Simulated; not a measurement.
**By hand: formation energy of Cu_i in Cu3N (Pm-3m)**

This concerns the formation energy of Cu_i in Cu3N (Pm-3m). Reaction: 25/3 Cu3N (Pm-3m) → cell A + 1/6 N2 (gas).

A: a supercell of 32 sites of Cu3N (Pm-3m) with Cu off the lattice sites (12 Cu at 2.66 Å); spin state with PBE: run without spin.

Setting: static, neutral cells (PAW) whose structures rest at the PBE level. The program runs with its default PAW set. Other levels take these structures. The lattices are those relaxed with PBE, so at other levels the solids can be strained, which adds to the spread. Larger cells are relaxed from a start prepared with the learned potential CHGNet, on a coarser mesh till forces fall under 0.03 eV/Å, which some starts already meet. A dispersion term (D3(BJ), or D4 for r2SCAN) was computed beside these levels and is taken off wherever the name lacks it. The PAW files were made for PBE and serve at the other functionals too. Space groups of crystals are read within 0.01 Å. No Hubbard U is applied. Mesh and cell size may move defect energies by 0.1 eV or more. The value holds for the reservoirs listed; other chemical potentials shift it. Cell A has symmetry Pm-3m within 0.02 Å and got no random move, so less symmetric positions, which may lie lower, weren't tried.

Total energies of the cells in eV, at zero smearing width. They compare only within one column; the weights balance every element.

| cell | atoms | weight | PBE | PBEsol |
|---|---|---|---|---|
| A: Cu3N:Cu_i | 33 | +1 | -168691.65673 | -167737.81762 |
| Cu3N (Pm-3m) | 32 | −25/24 | -162066.67174 | -161148.96943 |
| N2 (gas) | 2 | +1/6 | -768.02626 | -756.94351 |

PBE: (-168691.65673) − 25/24 × (-162066.67174) + 1/6 × (-768.02626) = -0.211 eV.

PBEsol: (-167737.81762) − 25/24 × (-161148.96943) + 1/6 × (-756.94351) = -0.465 eV.
